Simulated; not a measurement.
A 64-atom cell of Ga(P,As) started in the zinc blende structure, site fractions P 0.250, As 0.750, short-range order -0.14 among the nearest mixed sites of the first mixed sublattice (0 is random, a negative value favours unlike neighbours), space group P1 at the end. The mixed sublattice has 32 sites.

The mixing enthalpy is taken against the end members in the zinc blende type, relaxed in the same cell and mesh.

Computed with PBE (plane waves to 420 eV, PAW). No spin–orbit coupling; PBE gaps are too small against experiment. Its k-point mesh 2×2×2 shifted by 0.5, 0.5, 0.5, Fermi–Dirac width 0.01 eV.

```
cell     energy at zero smearing (eV)
-------  ----------------------------
GaP                       -145265.855
GaAs                      -276475.429
Ga4As3P                   -243672.725
```

### Question
Work out the mixing enthalpy per mixed site and the interaction parameter Ω of a regular solution.

### Answer
With x = 24/32 of the second end member, ΔH = [-243672.725 − 8/32 × (-145265.855) − 24/32 × (-276475.429)] / 32 = 9.7 meV against the separate end members. Ω = ΔH / x(1 − x) = 52 meV, which puts the top of the miscibility gap of this model at Ω / 2k = 300 K.
